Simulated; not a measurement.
Band offsets of GaAs less AlAs at a (111) junction, both in the zinc blende type on the lattice of AlAs, plain interfaces, from a 4/5 superlattice relaxed at PBE. Every level ran on that geometry; hybrids on coarser meshes.

Values marked by level come from PBE (plane waves to 420 eV, PAW); HSE06 (plane waves to 420 eV, PAW); HSE06 with spin-orbit coupling (plane waves to 420 eV, PAW). Geometries and values that name no level are of the first. Values not marked SOC have no spin–orbit coupling; PBE gaps are too small against experiment. Its k-point mesh 9×9×1, Fermi–Dirac width 0.01 eV. HSE06 ran on meshes of its own (6×6×2, 6×6×1); its edges and gaps are taken over the mesh and over extra points off it, mostly where PBE has its edges.

```csv
level,valence offset (eV),conduction offset (eV),alignment
PBE,+0.46,-0.85,type I
"HSE06 edges, PBE line-up",?,?,?
HSE06,?,?,–
HSE06+SOC,?,?,?
```

Problem. What belongs in the gaps?

Solution. 
- HSE06 edges, PBE line-up, valence offset (eV): +0.51
- HSE06 edges, PBE line-up, conduction offset (eV): -0.59
- HSE06 edges, PBE line-up, alignment: type I
- HSE06, valence offset (eV): +0.51
- HSE06, conduction offset (eV): -0.59
- HSE06+SOC, valence offset (eV): +0.52
- HSE06+SOC, conduction offset (eV): -0.59
- HSE06+SOC, alignment: type I

Against the last row, PBE's valence offset differs by -0.06 eV and its conduction offset by -0.26 eV (PBE less that row).
